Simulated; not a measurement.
The reference is Si in the diamond structure (space group Fd-3m, No. 227; a = 5.4336 Å). Axes: x, y, z lie along the cube axes.

Levels (PAW, earlier PAW set): PBEsol (420 eV, spin-orbit coupling left out); HSE06+SOC (420 eV, noncollinear with spin-orbit coupling).

Its gap is 0.47 eV with PBEsol and 1.11 eV with HSE06+SOC.

One thing is altered: compressive biaxial strain of 1.38 % in the plane normal to [001], as in epitaxy on a mismatched substrate; the out-of-plane cell vector and the atoms relax.

With PBEsol the gap becomes 0.30 eV.

Task: If the HSE06+SOC correction stayed the same, what would the HSE06+SOC gap be, and what does the HSE06+SOC run give?

Result: A rigid correction of +0.64 eV gives 0.94 eV. The HSE06+SOC run gives 0.94 eV, so the two effects roughly add.

Single points use the geometry relaxed with PBEsol. The hybrid gap comes from the SCF mesh plus the semilocal run's edge points and a few special points and is an upper bound. The spin-orbit shifts are approximate. No phonon test of stability was made.
